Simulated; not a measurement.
# BaAlHO2 (model structure, started from the SrVO2H type, P4/mmm, No. 123, 5 atoms in the cell): band gap by level of theory

No measured value is used here.

### Question
Put these levels in order of the band gap that they give for BaAlHO2 (model structure, started from the SrVO2H type, P4/mmm, No. 123, 5 atoms in the cell), smallest first: HSE06+SOC, dielectric-dependent PBEsol hybrid, r²SCAN+SOC.

### Answer
r²SCAN+SOC (3.41 eV), HSE06+SOC (4.32 eV), dielectric-dependent PBEsol hybrid (4.67 eV)

Computed values are for a static lattice. Levels without +SOC have no spin–orbit coupling; where heavier elements are present it shifts gaps, mostly down, and can invert bands.  The dielectric-dependent PBEsol hybrid took an exact-exchange fraction of 0.214 (1/ε∞ as computed). Values are at the PBEsol cell. Cutoffs and k meshes differ between the levels. The program's density-functional and Hartree–Fock values are scalar-relativistic unless marked +SOC, with PAW data made under PBE.

A model structure was made by putting elements into a prototype or built by hand; it is no filed structure, need not be a known phase, and can be a saddle point held by its symmetry.
